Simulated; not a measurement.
Consider a periodic stack without vacuum, rock-salt YAs (0 0 1) on zinc-blende InP (0 0 1) (film strained to the substrate, faces as cut): substrate slab In6P5, film As4Y4, surface cells [[1, 0], [1, 1]] and [[1, 0], [1, 1]], film strained by +2.3 and +2.3 %, faces In/In and AsY/AsY as cut (like faces can put a slab off its formula). Its start:

```yaml
crystal:
  lattice:
    - [4.21436, 0.00000, 0.04578]
    - [0.00000, 4.21436, 0.01462]
    - [-1.44272, -0.60212, 28.46140]
  atoms:
    - { symbol: In, position: [0.08905, 0.01660, 0.14839] }
    - { symbol: In, position: [0.61732, 0.34959, 0.04649] }
    - { symbol: In, position: [0.14947, 0.05051, 0.35786] }
    - { symbol: In, position: [0.61563, 0.53760, 0.25332] }
    - { symbol: In, position: [0.23823, 0.99678, 0.56290] }
    - { symbol: In, position: [0.69345, 0.55850, 0.46091] }
    - { symbol: P, position: [0.12256, 0.49877, 0.09389] }
    - { symbol: P, position: [0.13004, 0.54414, 0.30581] }
    - { symbol: P, position: [0.60373, 0.02997, 0.20058] }
    - { symbol: P, position: [0.20622, 0.49982, 0.51283] }
    - { symbol: P, position: [0.66518, 0.04964, 0.41009] }
    - { symbol: As, position: [0.80749, 0.24719, 0.75217] }
    - { symbol: As, position: [0.27420, 0.77292, 0.65287] }
    - { symbol: As, position: [0.81555, 0.29828, 0.95467] }
    - { symbol: As, position: [0.32419, 0.76128, 0.85428] }
    - { symbol: Y, position: [0.30820, 0.74558, 0.75382] }
    - { symbol: Y, position: [0.77244, 0.27451, 0.65266] }
    - { symbol: Y, position: [0.31709, 0.80450, 0.95352] }
    - { symbol: Y, position: [0.82502, 0.26052, 0.85305] }
```

The start was prepared with a machine-learned potential, and the result is one local minimum, with the in-plane cell held and forces under 0.04 eV/Å; the film can end far from its bulk form.

These are PBE (plane waves to 420 eV, PAW) values and carry that method's errors. No spin–orbit coupling; the runs are not spin-polarised; PBE gaps are too small against experiment. Its k-point mesh 7×7×1, Fermi–Dirac width 0.05 eV.

### Question
Predict the relaxed interface.

### Answer
The interface area comes out as 17.8 Å² and the period is 28.52 Å. The gaps between the outermost planes at the two interfaces is 2.53 and 2.52 Å, the In–Y contacts across the interfaces within 1.22 times the sum of covalent radii is 4, mean 3.46 Å and the As–In contacts across the interfaces within 1.22 times the sum of covalent radii is 2, mean 2.83 Å. The estimate of the barrier is withheld, since the Fermi level falls at or inside a band of the host, which a slab this thin can't settle.
